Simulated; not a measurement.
Step 1 of the relaxation of Al vacancy + Al vacancy in fcc Al, charge 0: positions (Å) and forces (eV/Å). Level of theory: PBE, PAW (plane waves to 420 eV). 4×4×4 shifted k-points, no spin polarisation. The relaxation began from host sites. No random moves were made, so the site's symmetry is held.

```
106
Lattice="12.1259 0.0000 0.0000 0.0000 12.1259 0.0000 0.0000 0.0000 12.1259" Properties=species:S:1:pos:R:3:forces:R:3 pbc="T T T"
Al     2.0210     0.0000     2.0210   -0.2268    0.0849   -0.0849
Al     2.0210     2.0210     0.0000   -0.2268   -0.0849    0.0849
Al     0.0000     0.0000     4.0420    0.0000    0.1643   -0.2080
Al     0.0000     2.0210     6.0629    0.0000    0.0041   -0.0222
Al     2.0210     0.0000     6.0629    0.0135   -0.0011    0.0271
Al     2.0210     2.0210     4.0420   -0.1620    0.0029   -0.1781
Al     0.0000     0.0000     8.0839    0.0000   -0.0041    0.0222
Al     0.0000     2.0210    10.1049    0.0000   -0.1643    0.2080
Al     2.0210     0.0000    10.1049   -0.1620   -0.0029    0.1781
Al     2.0210     2.0210     8.0839    0.0135    0.0011   -0.0271
Al     0.0000     4.0420     0.0000    0.0000   -0.2080    0.1643
Al     0.0000     6.0629     2.0210    0.0000   -0.0222    0.0041
Al     2.0210     4.0420     2.0210   -0.1620   -0.1781    0.0029
Al     2.0210     6.0629     0.0000    0.0135    0.0271   -0.0011
Al     0.0000     4.0420     4.0420    0.0000   -0.1658   -0.1658
Al     0.0000     6.0629     6.0629    0.0000   -0.0266   -0.0266
Al     2.0210     4.0420     6.0629    0.0007   -0.0055    0.0260
Al     2.0210     6.0629     4.0420    0.0007    0.0260   -0.0055
Al     0.0000     4.0420     8.0839    0.0000   -0.0133    0.0117
Al     0.0000     6.0629    10.1049    0.0000   -0.0117    0.0133
Al     2.0210     4.0420    10.1049    0.0117    0.0238   -0.0238
Al     2.0210     6.0629     8.0839   -0.0171   -0.0050    0.0050
Al     0.0000     8.0839     0.0000    0.0000    0.0222   -0.0041
Al     0.0000    10.1049     2.0210    0.0000    0.2080   -0.1643
Al     2.0210     8.0839     2.0210    0.0135   -0.0271    0.0011
Al     2.0210    10.1049     0.0000   -0.1620    0.1781   -0.0029
Al     0.0000     8.0839     4.0420    0.0000    0.0117   -0.0133
Al     0.0000    10.1049     6.0629    0.0000    0.0133   -0.0117
Al     2.0210     8.0839     6.0629   -0.0171    0.0050   -0.0050
Al     2.0210    10.1049     4.0420    0.0117   -0.0238    0.0238
Al     0.0000     8.0839     8.0839    0.0000    0.0266    0.0266
Al     0.0000    10.1049    10.1049    0.0000    0.1658    0.1658
Al     2.0210     8.0839    10.1049    0.0007   -0.0260    0.0055
Al     2.0210    10.1049     8.0839    0.0007    0.0055   -0.0260
Al     4.0420     0.0000     0.0000   -0.0151   -0.0130   -0.0130
Al     4.0420     2.0210     2.0210   -0.0151    0.0130    0.0130
Al     6.0629     0.0000     2.0210    0.0000    0.0016   -0.0016
Al     6.0629     2.0210     0.0000    0.0000   -0.0016    0.0016
Al     4.0420     0.0000     4.0420    0.0004    0.0027   -0.0246
Al     4.0420     2.0210     6.0629   -0.0272   -0.0097   -0.0084
Al     6.0629     0.0000     6.0629    0.0000    0.0136    0.0036
Al     6.0629     2.0210     4.0420    0.0000   -0.0127   -0.0055
Al     4.0420     0.0000     8.0839   -0.0272    0.0097    0.0084
Al     4.0420     2.0210    10.1049    0.0004   -0.0027    0.0246
Al     6.0629     0.0000    10.1049    0.0000    0.0127    0.0055
Al     6.0629     2.0210     8.0839    0.0000   -0.0136   -0.0036
Al     4.0420     4.0420     0.0000    0.0004   -0.0246    0.0027
Al     4.0420     6.0629     2.0210   -0.0272   -0.0084   -0.0097
Al     6.0629     4.0420     2.0210    0.0000   -0.0055   -0.0127
Al     6.0629     6.0629     0.0000    0.0000    0.0036    0.0136
Al     4.0420     4.0420     4.0420    0.0141   -0.0017   -0.0017
Al     4.0420     6.0629     6.0629   -0.0243    0.0040    0.0040
Al     6.0629     4.0420     6.0629    0.0000   -0.0344   -0.0118
Al     6.0629     6.0629     4.0420    0.0000   -0.0118   -0.0344
Al     4.0420     4.0420     8.0839   -0.0110   -0.0095   -0.0024
Al     4.0420     6.0629    10.1049   -0.0110    0.0024    0.0095
Al     6.0629     4.0420    10.1049    0.0000   -0.0239    0.0239
Al     6.0629     6.0629     8.0839    0.0000   -0.0350    0.0350
Al     4.0420     8.0839     0.0000   -0.0272    0.0084    0.0097
Al     4.0420    10.1049     2.0210    0.0004    0.0246   -0.0027
Al     6.0629     8.0839     2.0210    0.0000   -0.0036   -0.0136
Al     6.0629    10.1049     0.0000    0.0000    0.0055    0.0127
Al     4.0420     8.0839     4.0420   -0.0110   -0.0024   -0.0095
Al     4.0420    10.1049     6.0629   -0.0110    0.0095    0.0024
Al     6.0629     8.0839     6.0629    0.0000    0.0350   -0.0350
Al     6.0629    10.1049     4.0420    0.0000    0.0239   -0.0239
Al     4.0420     8.0839     8.0839   -0.0243   -0.0040   -0.0040
Al     4.0420    10.1049    10.1049    0.0141    0.0017    0.0017
Al     6.0629     8.0839    10.1049    0.0000    0.0118    0.0344
Al     6.0629    10.1049     8.0839    0.0000    0.0344    0.0118
Al     8.0839     0.0000     0.0000    0.0151   -0.0130   -0.0130
Al     8.0839     2.0210     2.0210    0.0151    0.0130    0.0130
Al    10.1049     0.0000     2.0210    0.2268    0.0849   -0.0849
Al    10.1049     2.0210     0.0000    0.2268   -0.0849    0.0849
Al     8.0839     0.0000     4.0420   -0.0004    0.0027   -0.0246
Al     8.0839     2.0210     6.0629    0.0272   -0.0097   -0.0084
Al    10.1049     0.0000     6.0629   -0.0135   -0.0011    0.0271
Al    10.1049     2.0210     4.0420    0.1620    0.0029   -0.1781
Al     8.0839     0.0000     8.0839    0.0272    0.0097    0.0084
Al     8.0839     2.0210    10.1049   -0.0004   -0.0027    0.0246
Al    10.1049     0.0000    10.1049    0.1620   -0.0029    0.1781
Al    10.1049     2.0210     8.0839   -0.0135    0.0011   -0.0271
Al     8.0839     4.0420     0.0000   -0.0004   -0.0246    0.0027
Al     8.0839     6.0629     2.0210    0.0272   -0.0084   -0.0097
Al    10.1049     4.0420     2.0210    0.1620   -0.1781    0.0029
Al    10.1049     6.0629     0.0000   -0.0135    0.0271   -0.0011
Al     8.0839     4.0420     4.0420   -0.0141   -0.0017   -0.0017
Al     8.0839     6.0629     6.0629    0.0243    0.0040    0.0040
Al    10.1049     4.0420     6.0629   -0.0007   -0.0055    0.0260
Al    10.1049     6.0629     4.0420   -0.0007    0.0260   -0.0055
Al     8.0839     4.0420     8.0839    0.0110   -0.0095   -0.0024
Al     8.0839     6.0629    10.1049    0.0110    0.0024    0.0095
Al    10.1049     4.0420    10.1049   -0.0117    0.0238   -0.0238
Al    10.1049     6.0629     8.0839    0.0171   -0.0050    0.0050
Al     8.0839     8.0839     0.0000    0.0272    0.0084    0.0097
Al     8.0839    10.1049     2.0210   -0.0004    0.0246   -0.0027
Al    10.1049     8.0839     2.0210   -0.0135   -0.0271    0.0011
Al    10.1049    10.1049     0.0000    0.1620    0.1781   -0.0029
Al     8.0839     8.0839     4.0420    0.0110   -0.0024   -0.0095
Al     8.0839    10.1049     6.0629    0.0110    0.0095    0.0024
Al    10.1049     8.0839     6.0629    0.0171    0.0050   -0.0050
Al    10.1049    10.1049     4.0420   -0.0117   -0.0238    0.0238
Al     8.0839     8.0839     8.0839    0.0243   -0.0040   -0.0040
Al     8.0839    10.1049    10.1049   -0.0141    0.0017    0.0017
Al    10.1049     8.0839    10.1049   -0.0007   -0.0260    0.0055
Al    10.1049    10.1049     8.0839   -0.0007    0.0055   -0.0260
```

The cell's energy here lies 0.16 eV above the relaxed end, reached after 3 steps.
